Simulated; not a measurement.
Consider this model of amorphous Si₃₀N₄₀.

```xyz
70
Lattice="9.4549 0.0000 0.0000 0.0000 9.4549 0.0000 0.0000 0.0000 9.4549" Properties=species:S:1:pos:R:3 pbc="T T T"
Si     4.7484     0.2163     5.6581
Si     1.4305     5.1124     3.7699
Si     0.1282     0.4896     2.9729
Si     0.2980     0.5232     6.1806
Si     3.5068     0.8172     3.2947
Si     7.2531     6.7335     9.2460
Si     7.6243     8.9871     4.5895
Si     0.3224     7.6053     0.4477
Si     2.2560     2.2452     4.9434
Si     4.7204     3.0520     1.5109
Si     4.2708     0.7187     8.5521
Si     3.6323     7.1859     3.6182
Si     0.4125     3.0990     1.4697
Si     3.6692     3.8169     8.2714
Si     4.2943     7.9948     1.1991
Si     2.2859     7.5743     5.7460
Si     1.3663     5.6632     7.6584
Si     7.1146     3.5884     9.1137
Si     2.2004     0.7814     0.9927
Si     1.6949     2.4195     8.0330
Si     2.5763     5.4254     1.0075
Si     6.3126     4.3495     6.9157
Si     8.3230     5.3963     2.3652
Si     7.0268     7.5724     2.1446
Si     8.9137     7.7638     6.9232
Si     7.2511     2.7090     2.0913
Si     5.9092     4.9602     3.9370
Si     8.3536     5.8211     5.3499
Si     3.5096     5.0583     5.6855
Si     6.9155     1.0912     6.8917
N      9.1268     0.3586     4.6134
N      3.7601     8.3060     5.2828
N      2.3214     4.0037     4.8185
N      1.9975     6.7572     4.1399
N      3.6226     1.7537     1.8217
N      1.1564     2.0626     0.2216
N      1.0593     8.4531     6.5813
N      5.9920     7.6291     0.7040
N      4.5820     4.2829     6.8703
N      3.4600     6.6282     1.8340
N      3.4144     2.0921     8.2347
N      2.6974     6.2150     6.7083
N      4.4609     5.7328     4.3748
N      7.6100     8.9195     2.8859
N      3.9149     4.2822     0.4723
N      9.1499     5.2017     3.8707
N      1.9631     4.0897     7.9710
N      8.8264     2.0023     2.4007
N      6.8074     5.1945     8.4822
N      1.7649     1.2181     3.4913
N      7.0080     2.8339     7.5259
N      3.4270     9.1376     0.1145
N      8.5454     7.6685     8.6063
N      5.8451     3.4556     2.9315
N      0.9206     9.0275     1.4859
N      3.8619     1.5287     4.8753
N      6.7868     6.0047     2.9023
N      9.3671     5.9121     6.7558
N      1.4621     6.3449     9.3300
N      5.3761     0.3303     7.3967
N      1.3211     1.8711     6.4246
N      6.4085     0.5715     5.2399
N      6.1987     2.4718     0.6577
N      8.4468     6.7606     1.3127
N      4.2100     8.7226     2.8084
N      6.9125     4.8135     5.3979
N      8.2690     3.9924     1.1467
N      7.8722     7.4985     5.5176
N      1.4623     4.4770     2.0594
N      8.4015     0.3595     7.1794
```

Computed with PBE, scalar-relativistic without spin-orbit coupling (plane waves to 420 eV, PAW).

The cell was made by melting and quenching with the CHGNet potential and then relaxed with DFT. N atoms were pushed apart under 1.9 Å during the dynamics, to hinder bonds among them. It is the lowest in DFT energy of 2 quenches. It is a model cell: composition and starting density were chosen by hand, and all elements were melted together. No dispersion term was used. Its density started from a set value of 2.76 and ended at 2.76 g/cm³. The simulated quench (nominally 150 K/ps over its main leg) is rapid and tends to freeze in more defects than a deposited or slowly cooled glass has. One small periodic cell is one sample of the glass; other quenches scatter about these values. The volume was held where the preparation left it, at a PBE pressure of -3.8 GPa (tension). Stress components on the final sampling reach 6.8 GPa.

Bonds are counted up to Si-Si 2.60 Å, Si-N 2.32 Å, N-N 1.70 Å. Two cations that share two anions don't count as bonded, nor two that share one unless they lie closer than Si-Si 2.38 Å.

Give the coordination numbers, mean bond lengths and angles.


```json
{
  "Mean coordination of Si by anions": "4.07 (1 with 3, 26 with 4, 3 with 5)",
  "Mean coordination of N": "3.05 (38 with 3, 2 with 4)",
  "Mean Si-N bond": "1.784 Å (spread 0.081 Å, 122 counted)",
  "Bond angle at Si": "mean 108.8°, spread 15.8°",
  "Bond angle at N": "mean 115.8°, spread 17.6°"
}
```

Which atoms depart from the most common coordination of their element?

Si3 has 5 (N31 1.71 Å, N48 1.79 Å, N50 1.87 Å, N55 1.92 Å, N44 2.23 Å); Si11 has 3 (N60 1.65 Å, N41 1.65 Å, N52 1.68 Å); Si12 has 5 (N34 1.77 Å, N65 1.83 Å, N43 1.84 Å, N40 1.88 Å, N32 2.01 Å); Si25 has 5 (N53 1.73 Å, N68 1.77 Å, N37 1.78 Å, N58 1.91 Å, N70 2.13 Å); N64 has 4 (Si23 1.73 Å, Si8 1.80 Å, Si24 1.84 Å, Si6 1.93 Å); N67 has 4 (Si13 1.86 Å, Si23 1.86 Å, Si26 1.89 Å, Si18 1.93 Å).

List the pairs of like atoms that count as bonded by the rules above.

There are none by these rules.
